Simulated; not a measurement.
Base system: Zn in the hcp (Mg type) structure (space group P6_3/mmc, No. 194).

```
CELL_PARAMETERS angstrom
      2.62263     0.00000     0.00000
     -1.31132     2.27126     0.00000
      0.00000     0.00000     5.18869
ATOMIC_POSITIONS crystal
  Zn 0.33333 0.66667 0.75000
  Zn 0.66667 0.33333 0.25000
```

Cartesian axes are those of the cell as printed.

Calculations: unnamed code, PBE, PAW, cutoff 420 eV, spin-orbit coupling left out.

Now apply this change: a free-standing slab of 4 layers (4 atoms) is cut normal to the z axis, with 15 Å of vacuum and the in-plane cell held at bulk.

How does this affect the excess energy per area of both faces?

The excess energy per area of both faces (slab less bulk energy over the cell's area: twice a surface energy) comes out as 0.6 J/m² (uncertain by up to 0.1 J/m²).

What happens to the layer's space group?

The layer's space group (with vacuum) is P-3m1 (No. 164).

The excess energy carries the mismatch between the slab's and the bulk's meshes. Each relaxation kept the symmetry of its starting cell; stability was not tested.
